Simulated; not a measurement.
Consider the reaction energy. Reaction: ZnO (wurtzite) + H2 (gas) → Zn (hcp) + H2O (gas). Negative: the products are lower in energy.

Zn (hcp, P6₃/mmc), 2 atoms in the cell, k-point mesh 30×30×12 on the run's own vectors. Conventional cell: a = b = 2.647 Å, c = 5.025 Å, α = β = 90.00°, γ = 120.00°.

ZnO (wurtzite, P6₃mc), 4 atoms in the cell, k-point mesh 12×12×8 on the run's own vectors.
```
ZnO
1.0
    3.27991     0.00000     0.00000
   -1.63996     2.84049     0.00000
    0.00000     0.00000     5.29421
Zn O
2 2
Cartesian
  1.63996   0.94683   2.65038
  0.00000   1.89366   0.00328
  1.63996   0.94683   4.65726
  0.00000   1.89366   2.01016
```

An isolated H2O molecule (singlet) in a box of 11 × 13 × 13 Å.

An isolated H2 molecule (singlet) in a box of 11 × 11 × 13 Å.

Plane-wave PAW calculations with the program, its PAW set soft_1, cutoff 420 eV. The structures are at rest with PBE; other levels are single points on them. HSE06 runs on coarser k-point meshes, mended by the PBE difference between the two meshes. Some cells are metallic or hold partly filled levels, where a hybrid on a coarse mesh is less sure. Neutral cells; Fermi-Dirac smearing of at most 0.10 eV in the solids, energies taken to zero width. The lattices are those relaxed with PBE, so at other levels the solids can be strained, which adds to the spread. A dispersion term (D3(BJ), or D4 for r2SCAN) was computed beside these levels and is taken off wherever the name lacks it. Nuclei at rest; no vibrational terms.

Problem. Predict the value from PBE.

Solution. 0.34 eV, for ZnO (wurtzite) + H2 (gas) → Zn (hcp) + H2O (gas).

Problem. How does the value move with the functional?

Solution. 
| Level | value (eV) | less PBE |
|---|---|---|
| HSE06 | 0.46 | 0.12 |

The levels span 0.12 eV, from PBE (0.34) to HSE06 (0.46).
